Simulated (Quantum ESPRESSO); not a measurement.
Quantum ESPRESSO run on ZrC (I4mm, 2 atoms in the cell): self-consistent single point.

Method: PBE, PseudoDojo standard norm-conserving (PBE) pseudopotentials (plane waves; Quantum ESPRESSO 7.5).

```
CELL_PARAMETERS angstrom
      0.00000     2.35705     2.35705
      2.35705     0.00000     2.35705
      2.35705     2.35705     0.00000
ATOMIC_POSITIONS crystal
  Zr 0.01061 0.01061 0.98939
  C  0.50000 0.50000 0.50000
```

Reference input (self-consistent single point, DFT, PBE, plane waves, PseudoDojo standard norm-conserving (PBE) pseudopotentials): ecutwfc = 85 Ry; occupations = smearing; smearing = fd; degauss = 0.0073499 Ry; potentials = {Zr: Zr.upf, C: C.upf}; K_POINTS = automatic 8 8 8 0 0 0; conv_thr = 1e-10 Ry. This run's input differs from it in these lines:

```diff
@@ -15,3 +15,3 @@
    smearing = 'fd',
-   degauss = 0.0073499,
+   degauss = 0.000734986,
 /
@@ -27,3 +27,3 @@
 K_POINTS automatic
-8 8 8  0 0 0
+13 13 13  0 0 0
 CELL_PARAMETERS angstrom
```

Log, with long lists cut:

```
     Self-consistent Calculation

     iteration #  1     ecut=    85.00 Ry     beta= 0.70

     total energy              =    -113.08421441 Ry
     estimated scf accuracy    <       0.62150522 Ry

     iteration #  2     ecut=    85.00 Ry     beta= 0.70

     total energy              =    -113.20478267 Ry
     estimated scf accuracy    <       1.30550243 Ry

     iteration #  3     ecut=    85.00 Ry     beta= 0.70

     total energy              =    -113.40986413 Ry
     estimated scf accuracy    <       0.01152700 Ry

   [... 8 blocks of this kind left out ...]

     iteration # 12     ecut=    85.00 Ry     beta= 0.70

     total energy              =    -113.41548121 Ry
     estimated scf accuracy    <          5.1E-10 Ry

     iteration # 13     ecut=    85.00 Ry     beta= 0.70
     End of self-consistent calculation

     Number of k-points >= 100: set verbosity='high' to print the bands.

     the Fermi energy is    14.8964 ev

!    total energy              =    -113.41548121 Ry
     estimated scf accuracy    <          4.8E-13 Ry
     smearing contrib. (-TS)   =      -0.00000933 Ry
     internal energy E=F+TS    =    -113.41547188 Ry

     convergence has been achieved in  13 iterations

     Forces acting on atoms (cartesian axes, Ry/au):

     atom    1 type  1   force =     0.00000000   -0.00000000   -0.01284544
     atom    2 type  2   force =    -0.00000000    0.00000000    0.01284544

     Total force =     0.018166     Total SCF correction =     0.000000

          total   stress  (Ry/bohr**3)                   (kbar)     P=       -4.05
  -0.00004080   0.00000000   0.00000000           -6.00        0.00        0.00
   0.00000000  -0.00004080   0.00000000            0.00       -6.00        0.00
   0.00000000   0.00000000  -0.00000100            0.00        0.00       -0.15

   JOB DONE.
```

The run converged in 13 iterations. Against the reference run the free energy goes up by 1.2 meV/atom, the pressure hardly changes (-0.43 to -0.41 GPa) and the largest force goes from 0.342 to 0.330 eV/Å.

The starting cell has typed, rounded lattice constants, without a prior relaxation at this level. Its lattice was rescaled by up to half a per cent. One atom was moved a little off its site on purpose.

Cost on one core of a shared machine: roughly 60 s.
